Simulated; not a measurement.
Starting structure for the (100) surface of germanium, 2x1 dimers with OH on every atom (bottom of the slab: dihydride, held).

```yaml
crystal:
  lattice:
    - [8.14587, 0.00000, 0.00000]
    - [0.00000, 4.07294, 0.00000]
    - [0.00000, 0.00000, 29.50000]
  atoms:
    - { symbol: Ge, position: [0.25000, 0.00000, 0.30928] }
    - { symbol: Ge, position: [0.75000, 0.00000, 0.30928] }
    - { symbol: Ge, position: [0.25000, 0.50000, 0.35809] }
    - { symbol: Ge, position: [0.75000, 0.50000, 0.35809] }
    - { symbol: Ge, position: [0.00000, 0.50000, 0.40691] }
    - { symbol: Ge, position: [0.50000, 0.50000, 0.40691] }
    - { symbol: Ge, position: [0.00000, 0.00000, 0.45572] }
    - { symbol: Ge, position: [0.50000, 0.00000, 0.45572] }
    - { symbol: Ge, position: [0.25000, 0.00000, 0.50453] }
    - { symbol: Ge, position: [0.75000, 0.00000, 0.50453] }
    - { symbol: Ge, position: [0.25000, 0.50000, 0.55335] }
    - { symbol: Ge, position: [0.75000, 0.50000, 0.55335] }
    - { symbol: Ge, position: [0.00000, 0.50000, 0.60216] }
    - { symbol: Ge, position: [0.50000, 0.50000, 0.60216] }
    - { symbol: Ge, position: [0.09679, 0.00000, 0.64562] }
    - { symbol: Ge, position: [0.40321, 0.00000, 0.64562] }
    - { symbol: H, position: [0.39806, 0.00000, 0.27521] }
    - { symbol: H, position: [0.10194, 0.00000, 0.27521] }
    - { symbol: H, position: [0.89806, 0.00000, 0.27521] }
    - { symbol: H, position: [0.60194, 0.00000, 0.27521] }
    - { symbol: O, position: [0.02136, 0.00000, 0.70513] }
    - { symbol: H, position: [0.11712, 0.00000, 0.72479] }
    - { symbol: O, position: [0.47864, 0.00000, 0.70513] }
    - { symbol: H, position: [0.57439, 0.00000, 0.72479] }
```

All values below come from PBE (plane waves to 420 eV, PAW).

Set-up: 24 atoms, 13.3 Å thick at the start with caps and adatoms (thin: gaps and levels are the slab's own); mesh 4x7x1; 0.025 eV smearing; dipole correction on; 8 atoms held, the rest relaxed; held to the start's symmetry, so lower structures may exist; no spin, no spin-orbit, no U. Held atoms (counted from 1): 1, 2, 3, 4, 17, 18, 19, 20.

Question: Which atoms move most when this structure relaxes, how far, and what energy is gained?

Answer: the energy falls by 0.52 eV; like top atoms buckled by 0.3 Å. It is one candidate, not shown to be the stable structure of the face. Moves over a fifth of the largest (Å, atoms counted from 1):

```json
[
 {"atom": "H24", "Δx": "-0.12", "Δy": "0.00", "Δz": "-0.37"},
 {"atom": "O23", "Δx": "-0.29", "Δy": "0.00", "Δz": "0.01"},
 {"atom": "Ge11", "Δx": "0.00", "Δy": "0.00", "Δz": "-0.13"},
 {"atom": "Ge9", "Δx": "0.00", "Δy": "0.00", "Δz": "-0.10"},
 {"atom": "O21", "Δx": "-0.05", "Δy": "0.00", "Δz": "-0.09"},
 {"atom": "Ge14", "Δx": "-0.09", "Δy": "0.00", "Δz": "0.00"},
 {"atom": "H22", "Δx": "-0.08", "Δy": "0.00", "Δz": "-0.05"},
 {"atom": "Ge12", "Δx": "-0.01", "Δy": "0.00", "Δz": "0.08"},
 {"atom": "Ge13", "Δx": "0.08", "Δy": "0.00", "Δz": "-0.02"}
]
```

Path of the relaxation:

| step | E − E_final (eV) | largest force component (eV/Å) |
|---|---|---|
| 1 | 0.522 | 1.912 |
| 2 | 0.209 | 0.929 |
| 3 | 0.069 | 0.595 |
| 4 | 0.018 | 1.100 |
| 6 | 0.002 | 0.067 |
| 7 | 0.001 | 0.025 |
| 8 | 0.000 | 0.042 |
| 9 | 0.000 | 0.016 |
